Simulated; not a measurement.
Take ZnS in the wurtzite structure (space group P6_3mc, No. 186) as the base.

```
CELL_PARAMETERS angstrom
      3.78216     0.00000     0.00000
     -1.89108     3.27545     0.00000
      0.00000     0.00000     6.20765
ATOMIC_POSITIONS crystal
  Zn 0.33333 0.66667 0.00042
  Zn 0.66667 0.33333 0.50042
  S  0.33333 0.66667 0.37458
  S  0.66667 0.33333 0.87458
```

Cartesian axes are those of the cell as printed.

All numbers come from PBEsol/PAW, scalar-relativistic without spin-orbit coupling.

For the base:

- Electron mass: 0.16 mₑ along c, 0.18 mₑ across (at Γ)

It is then changed as follows: uniaxial strain ε_xx = −1.80 %, all other strain components held at zero; the atoms relax in the strained cell.

### Question
How does this affect the electron mass?

### Answer
The electron mass goes from 0.16 mₑ along c, 0.18 mₑ across (at Γ) to 0.15 mₑ along z, 0.19 mₑ across (at Γ).

### Question
Estimate the effect on the stress.

### Answer
The stress (xx, yy, zz, yz, xz, xy; compression positive) is (2.35, 1.12, 0.87, 0.00, 0.00, 0.00) GPa.

### Question
What happens to the hole mass?

### Answer
The hole mass comes out as 0.17 mₑ along k, 1.6 mₑ across (at Γ).

The levels and masses belong to the bands next to the band gap. Effective masses come from finite differences of ±0.01 Å⁻¹. Along k means along the line from Γ to the band edge. No phonon test of stability was made.
